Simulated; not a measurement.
Input:

Host crystal: rock-salt TiC, a metal or without a clear band gap (PBE).

End structure of Sc on the 1x1 (100) surface of rock-salt TiC (cut with top plane C + Ti), one in a 2x1 cell, started at the site 'bridge C-Ti (span 2.2 Å)':

```
CELL_PARAMETERS angstrom
      6.12783     0.00000     0.00000
      0.00000     3.06391     0.00000
      0.00000     0.00000    25.50000
ATOMIC_POSITIONS crystal
  C  0.00000 0.00000 0.37102
  C  0.50000 0.00000 0.37102
  Ti 0.25000 0.50000 0.37574
  Ti 0.75000 0.50000 0.37574
  C  0.25000 0.50000 0.45751
  C  0.75000 0.50000 0.45751
  Ti 0.00000 0.00000 0.45820
  Ti 0.50000 0.00000 0.45820
  C  0.00001 0.00000 0.54116
  C  0.50002 0.00000 0.54459
  Ti 0.25299 0.50000 0.54141
  Ti 0.74705 0.50000 0.54140
  C  0.24585 0.49999 0.63443
  C  0.75425 0.50000 0.63443
  Ti 0.99999 0.00000 0.61974
  Ti 0.50004 0.00000 0.62715
  Sc 0.00045 0.50000 0.70661
```

Model: 17-atom slab, 6.6 Å thick at the start under the adsorbate (thin: gaps and levels are the slab's own), 5x10x1 mesh, Fermi-Dirac 0.1 eV, dipole correction, 8 atoms held, the rest relaxed; start symmetry kept, larger cells not searched; no spin, no spin-orbit, no U, no dispersion correction. At the end it is bonded to 2 C + 2 Ti. In PBE it is, or lies within 0.03 eV of, the lowest of the starts that converged.

A negative adsorption energy means that the adsorbate is more stable on the surface than in its reference.

Problem. What change of the work function does PBE give?

Solution. -1.55 eV

Problem. What is the computed adsorption energy against an atom of hcp Sc (PBE)?

Solution. 0.44 eV

Problem. What work function of the top face does PBE give?

Solution. 2.90 eV
